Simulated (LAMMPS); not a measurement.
Simulation of a free-standing liquid film of SiC, 896 atoms, at 2900 K.

Computed with classical MD, pair style edip/multi, file SiC.edip (LAMMPS).

| Property | Value |
|---|---|
| surface tension | 0.33 ± 0.05 N/m |
| excess potential energy of the surface | 0.17 J/m² |
| number density in the middle | 0.0687 Å⁻³ |
| cost | around 10 core-minutes (rough) |

Potential: file SiC.edip of the LAMMPS distribution.

Caution: at ambient pressure real SiC sublimes or decomposes before or as it melts, so this liquid is the model's.

The ± values are statistical; the model's systematic error is not in them. The profile below is lopsided, with carbon enriched on the side of positive z, whereas an equilibrated film would be symmetric. The composition had not evened out in this 100 ps run, so the surface tension and excess energy are rough values for an unevenly mixed film.

```tsv
z (Å)	number density (Å⁻³), Si	number density (Å⁻³), C
-22.79	0.0000	0.0000
-21.79	0.0001	0.0000
-20.79	0.0006	0.0002
-19.79	0.0027	0.0009
-18.79	0.0076	0.0034
-17.78	0.0149	0.0093
-16.78	0.0253	0.0182
-15.78	0.0323	0.0274
-14.78	0.0353	0.0324
-13.78	0.0355	0.0352
-12.77	0.0352	0.0343
-11.77	0.0342	0.0348
-10.77	0.0348	0.0338
-9.770	0.0349	0.0337
-8.770	0.0349	0.0331
-7.770	0.0357	0.0330
-6.760	0.0344	0.0329
-5.760	0.0349	0.0324
-4.760	0.0355	0.0326
-3.760	0.0347	0.0332
-2.760	0.0348	0.0321
-1.750	0.0347	0.0341
-0.7500	0.0344	0.0333
0.2500	0.0336	0.0329
1.250	0.0346	0.0325
2.250	0.0352	0.0329
3.260	0.0340	0.0334
4.260	0.0324	0.0356
5.260	0.0337	0.0356
6.260	0.0319	0.0379
7.260	0.0329	0.0405
8.270	0.0311	0.0418
9.270	0.0314	0.0421
10.27	0.0321	0.0394
11.27	0.0326	0.0392
12.27	0.0345	0.0379
13.28	0.0334	0.0381
14.28	0.0348	0.0362
15.28	0.0301	0.0291
16.28	0.0207	0.0162
17.28	0.0106	0.0073
18.29	0.0038	0.0025
19.29	0.0010	0.0005
20.29	0.0001	0.0001
21.29	0.0000	0.0000
```
